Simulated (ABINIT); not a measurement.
# Sensitivity of a calculation on LaAlO3 (Pm-3m, 5 atoms in the cell) to its settings

```
LaAlO3
1.0
    3.86618     0.00000     0.00000
    0.00000     3.86618     0.00000
    0.00000     0.00000     3.86618
La Al O
1 1 3
Direct
  0.50000   0.50000   0.50000
  0.00000   0.00000   0.00000
  0.00000   0.50000   0.00000
  0.50000   0.00000   0.00000
  0.00000   0.00000   0.50000
```

Base run A: PBE, PAW (JTH v2.0 PBE PAW) (ABINIT 10.0.3), self-consistent single point.

Its settings: pseudos = [La.GGA_PBE-JTH.xml, Al.GGA_PBE-JTH.xml, O.GGA_PBE-JTH.xml]; ecut = 26 Ha; pawecutdg = 52 Ha; pawxcdev = 0; occopt = 1; ngkpt = 6 6 6; nshiftk = 1; shiftk = 0 0 0; potentials = JTH v2.0 PBE PAW; nband = 18; kptopt = 1; nstep = 60; tolvrs = 1e-10; diemac = 4.

The starting cell comes from a database of computed structures (which also holds hypothetical and non-ambient phases and stackings), without a prior relaxation at this level. Its lattice was rescaled by a random factor within 2.5 % of one. In the base run, with a pressure of about -7 GPa the cell is away from its equilibrium volume at this level.

Absolute energies have different zeros for different potentials, functionals, Hubbard and dispersion terms and are not compared across them.

Run A gave: pressure (GPa) -7.42; gap on the mesh (eV) 3.403.

Runs:
- B: nband: 18 → 36; kptopt: 1 → 4; nspinor: default → 2; nspden: default → 1 [PBE, spin-orbit coupling]
- C: pseudos: [La.GGA_PBE-JTH.xml, Al.GGA_PBE-JTH.xml, O.GGA_PBE-JTH.xml] → [La.LDA_PW-JTH.xml, Al.LDA_PW-JTH.xml, O.LDA_PW-JTH.xml]; nband: 18 → 36; kptopt: 1 → 4; potentials: JTH v2.0 PBE PAW → JTH v2.0 LDA PAW; nspinor: default → 2; nspden: default → 1 [LDA (PW92), spin-orbit coupling]

What does run C change against A?

The pressure goes from -7.42 to -18.37 GPa and the gap on the mesh goes from 3.403 to 3.299 eV.

What does run B change against A?

The pressure stays at -7.42 GPa and the gap on the mesh goes from 3.403 to 3.390 eV.

```csv
run,pressure (GPa),gap on the mesh (eV)
A,-7.42,3.403
B,-7.42,3.390
C,-18.37,3.299
```
